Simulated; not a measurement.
Base system: HfS2 in the CdI2 type structure (space group P-3m1, No. 164; layered, stacked along the Cartesian z axis).

HfS2 is modelled in the trigonal space group P-3m1 (No. 164), the CdI2 type structure, Pearson symbol hP3. Lattice parameters: a = 3.5475 Å, b = 3.5475 Å, c = 5.5768 Å, α = 90.00°, β = 90.00°, γ = 120.00°. Hf on 1a sees 6 S at 2.516 Å (octahedral). S on 2d has 3 Hf at 2.516 Å (trigonal pyramidal). (Neighbours: up to the widest gap in distance over summed covalent radii, below 1.35, at either atom; cation-cation and far metal-metal contacts left out.)

Level of theory: PBEsol-D3(BJ), scalar-relativistic without spin-orbit coupling.

Before the change:

| Item | Result |
|---|---|
| Pressure | 0.01 GPa |
| Valence-band top at Γ | 0.00, -0.29, -0.29 eV |
| Smallest direct gap | 1.50 eV |

It is then changed as follows: every lattice vector is stretched by 2.00 %; the atoms relax in the strained cell.

Question: How does this affect the pressure, valence-band top at Γ and smallest direct gap?

Answer: The pressure (mean of the normal stresses, compression positive) falls by 2.76 GPa (0.01 GPa → -2.75 GPa); the valence-band top at Γ (three highest levels, from the VBM) becomes 0.00, -0.28, -0.28 eV (base: 0.00, -0.29, -0.29 eV); the smallest direct gap rises by 0.17 eV, from 1.50 eV to 1.67 eV.

With Hf present, leaving out spin-orbit coupling can change the band edges. Whether these cells are dynamically stable was not tested.
